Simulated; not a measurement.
# Defect calculation: H interstitial started on O in spinel ZnGa2O4

Calculation: PBE, PAW (plane waves to 420 eV). Cell: 56 sites, 1×1×1; final energies on a 2×2×2 Γ-centred mesh. Site at the start: bound to O, open side. Charged cells carry a point-charge image correction with potential alignment at far atoms. Dielectric constants: PBE linear response of the host. Finite-size and sampling errors can reach tenths of an eV here.  Spin–orbit coupling is left out. Each state is the lowest found from its start.

The name describes the start; the neighbours show where the added atom ended.

```csv
charge,moment (μB),point group,largest move off a lattice site (Å),neighbours of the added atom at the end (Å),image correction with alignment (eV)
+1,not spin-polarised,C1,0.31,"O 0.98, O 2.00, Zn 2.19, Ga 2.20, O 2.24, Ga 2.33, Zn 2.34",0.21
0*,quenched,near Cs,0.34,"O 0.99, O 2.09, O 2.12, Zn 2.19, Ga 2.27, Ga 2.28, Zn 2.30",–
−1*,not spin-polarised,Cs,0.35,"O 0.99, O 2.10, O 2.11, Zn 2.19, Ga 2.28, Zn 2.29, Ga 2.29",–
```

* At this level the carrier isn't localised at the defect: at charge 0 electrons occupy the conduction band; at charge −1 electrons occupy the conduction band. Such a state is shallow or no state of the defect, and this cell gives it no level.

Point groups are those of the whole cell at tolerances of 0.03 and 0.1 Å ("near" where only the looser one holds); none is given for unsettled states.

Starting moments that weren't kept: charge 0 began with 1 μB and ended with 0.0.

Flagged in the runs: a host whose relaxation on this sampling wasn't shown to rest, a strain field that reaches the edge of the cell.
